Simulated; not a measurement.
**5 layers of WTe2, started at parallel, no shift (WTe2 trigonal-prismatic (1H), a metastable form; facing Te atop Te, which symmetry holds and which is mostly a maximum against sliding)**

Calculation: PBE+D3(BJ) (plane waves to 420 eV, PAW). Scalar-relativistic, without spin–orbit coupling; with elements this heavy it can move edges by tenths of an eV. Its k-point mesh 9×9×1, Fermi–Dirac width 0.01 eV. A dipole correction is on.

* **gap between facing atomic planes**: 3.98, 3.98, 3.98, 3.99 Å
* **step of the vacuum level across the stack (top less bottom)**: 0.00 eV
* **PBE gap over the mesh and listed points off it**: 1.03 eV, indirect (lowest direct gap 1.14 eV)
* **valence and conduction edges under the vacuum level of the lower face**: 4.60 and 3.57 eV

```xyz
15
Lattice="3.5102 0.0000 0.0000 -1.7551 3.0399 0.0000 0.0000 0.0000 48.5000" Properties=species:S:1:pos:R:3 pbc="T T T"
Te     1.7551     1.0133     7.1681
W      0.0000     2.0266     8.9914
Te     1.7551     1.0133    10.8149
Te     1.7551     1.0133    14.7988
W      0.0000     2.0266    16.6218
Te     1.7551     1.0133    18.4447
Te     1.7551     1.0133    22.4277
W      0.0000     2.0266    24.2508
Te     1.7551     1.0133    26.0738
Te     1.7551     1.0133    30.0541
W      0.0000     2.0266    31.8769
Te     1.7551     1.0133    33.6998
Te     1.7551     1.0133    37.6858
W      0.0000     2.0266    39.5091
Te     1.7551     1.0133    41.3323
```
